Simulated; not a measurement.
Starting geometry of a relaxation of a model of amorphous Si₃₀N₄₀Ag, as a machine-learned potential (CHGNet) left it. It is a model cell: composition and starting density were chosen by hand, and all elements were melted together.

```xyz
71
Lattice="9.3087 0.0000 0.0000 0.0000 9.3087 0.0000 0.0000 0.0000 9.3087" Properties=species:S:1:pos:R:3 pbc="T T T"
Si     7.0293     0.0121     0.4901
Si     5.0888     7.5168     8.4892
Si     8.1430     7.4939     2.8304
Si     4.8578     3.2347     8.4878
Si     1.3346     0.0168     2.7100
Si     4.6221     4.5397     5.6639
Si     0.6823     8.6607     6.8298
Si     0.7853     1.1704     9.2406
Si     2.4290     1.7785     6.7675
Si     3.1997     1.9858     4.3879
Si     7.8249     2.9861     0.2297
Si     5.3041     4.2725     3.3520
Si     2.7035     6.3693     6.9190
Si     2.5065     3.8115     8.9073
Si     0.3163     5.2076     2.4425
Si     7.9708     5.2775     5.1081
Si     5.5861     6.8163     3.9096
Si     6.7148     5.1707     7.8236
Si     4.2925     8.8843     2.9344
Si     7.7631     2.9475     3.3842
Si     7.9486     9.1971     4.4431
Si     0.0559     7.5916     0.4261
Si     3.5564     8.4154     5.7920
Si     1.2266     2.9519     2.2481
Si     0.2000     5.3775     7.5849
Si     5.8715     1.4969     2.7239
Si     1.6654     4.3818     5.0638
Si     4.6964     5.7248     0.8543
Si     7.6071     7.8192     7.1983
Si     2.3825     7.5200     1.2072
N      9.2193     7.3620     8.0066
N      4.3255     1.1959     3.3405
N      1.2163     0.8119     7.6017
N      1.5810     4.3834     3.2408
N      1.5020     2.6901     0.5200
N      8.4020     8.9344     6.1145
N      8.4196     5.8990     3.4020
N      8.8149     3.4968     1.9653
N      5.9534     6.0942     9.0423
N      2.6972     8.3084     2.6499
N      3.0670     5.2853     5.6695
N      0.9796     6.4035     1.3035
N      9.3011     8.6339     3.4696
N      1.9110     7.7454     6.1151
N      7.3633     1.2838     3.6698
N      0.3231     5.2305     5.8648
N      5.0163     5.7851     2.5210
N      6.2900     2.5191     8.9676
N      4.4322     7.9289     4.4055
N      3.3327     2.6506     7.9141
N      1.7193     1.6017     3.1101
N      6.4509     8.6212     8.2541
N      7.8914     7.8928     1.1612
N      3.9749     4.2422     0.3952
N      5.6843     0.1806     1.5952
N      6.8887     7.9378     3.8512
N      1.8511     5.2745     8.1302
N      3.4112     0.7918     5.7881
N      6.2727     3.1814     2.4767
N      7.9181     3.5952     4.8991
N      7.2879     6.2508     6.5742
N      1.1934     8.9443     0.7852
N      1.9058     2.7444     5.4726
N      4.1383     7.3818     7.0939
N      8.3912     1.2781     0.2269
N      5.4186     4.2242     7.1428
N      8.2553     4.4158     8.4462
N      3.8389     7.2057     0.4257
N      5.9173     5.3269     4.7179
N      4.3030     3.3862     4.4355
Ag     7.0888     2.4182     6.6185
```

Calculation: PBE, scalar-relativistic without spin-orbit coupling (plane waves to 420 eV, PAW). Sampling: the zone centre alone; Fermi-Dirac width 0.02 eV; collinear spin, started from a total moment of 1 μB (at the end a net moment of 1.0 μB). The cell is held.

Cut-offs for bonds: Si-Si 2.60 Å, Si-N 2.24 Å, Si-Ag 2.82 Å, N-N 1.70 Å, N-Ag 2.59 Å, Ag-Ag 3.19 Å. Two cations that share two anions don't count as bonded, nor two that share one unless they lie closer than Si-Si 2.38 Å, Si-Ag 2.74 Å, Ag-Ag 3.10 Å.

### Question
What does the relaxation do?

### Answer
The energy falls by 15 meV/atom in 29 steps, and the largest force component goes from 0.88 to 0.023 eV/Å. Self-consistency was reached. Stress components of up to 6.3 GPa stay. Mean coordination at one set of cut-offs (metal atoms count anions alone where O, N, F or Cl are present): Si 4.07 to 4.10, N 3.12 to 3.12, Ag 3.00 to 2.00. A later run seeded with moments kept them.

### Question
Which 6 atoms move most, and how (Å, apart from the cell's own change and a common shift)?

### Answer

```tsv
atom	dx	dy	dz
Ag71	1.55	-0.17	-0.21
N48	0.10	0.76	0.12
N55	0.05	0.42	-0.44
Si18	0.00	-0.33	0.23
N61	0.23	-0.22	0.16
Si19	-0.11	-0.15	0.13
```
